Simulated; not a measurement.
Start from a 15-atom supercell of WSi$_{2}$ (space group I4/mmm, No. 139; a = 3.2292 Å, c = 7.8672 Å) at its relaxed geometry.

(Cell as relaxed with PBE.)

Levels (PAW): PBE (420 eV, scalar-relativistic without spin-orbit coupling); PBEsol (420 eV, scalar-relativistic without spin-orbit coupling).

Each level relaxes its own structure.

It is then changed as follows: a neutral Si interstitial (started 1.75 Å from the nearest host atom), atoms relaxed at fixed cell, starting from a slightly rattled geometry.

```tsv
quantity	PBE	PBEsol
pressure	24.0 GPa	(withheld)
final site of the added atom	4 Si at 2.16 Å and 4 W at 2.55 Å	(withheld)
largest displacement of a host atom from its site in the perfect cell	0.45 Å	(withheld)
```

Question: Given the PBE results, estimate those of PBEsol.

Answer: 
- pressure, PBEsol: 25.1 GPa
- final site of the added atom, PBEsol: 4 Si at 2.15 Å and 4 W at 2.52 Å
- largest displacement of a host atom from its site in the perfect cell, PBEsol: 0.45 Å

PBE's pressure lies 1.05 GPa below PBEsol's; both put the added atom in the same kind of site, with 4 Si and 4 W neighbours, at slightly shorter distances in PBEsol; the two agree on the largest displacement of a host atom from its site in the perfect cell. Neither level is exact; PBEsol is the comparison here, not a measurement.

In so small a cell the defect repeats every few ångströms: this is an ordered compound, not a dilute defect. All final runs are without spin polarisation.
